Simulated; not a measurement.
Base system: CaF$_{2}$ (space group Pmc2_1, No. 26; a = 3.4697 Å, b = 4.1055 Å, c = 5.8761 Å; a cell from a computed database, its experimental status unchecked).

Level of theory: PBEsol/PAW, no spin-orbit coupling.

For the base:

The width of the top valence band is 0.66 eV and the gap character comes out as indirect, S → Γ. The band gap comes out as 6.32 eV.

Modification: Mg takes the place of Ca on all its sites; the structure is relaxed again.

Task: Predict the new width of the top valence band, gap character and band gap.

Result: The width of the top valence band falls by 0.186 eV to 0.48 eV; the gap character goes from indirect, S → Γ to indirect, X → Γ; the band gap shrinks by 0.51 eV (6.32 eV → 5.81 eV).

Stability against distortions was not tested. As relaxed here, MgF2 is a hypothetical phase, not in the database extracts checked. MgF2 changed shape or symmetry markedly on relaxing and may have left the parent's structure type.
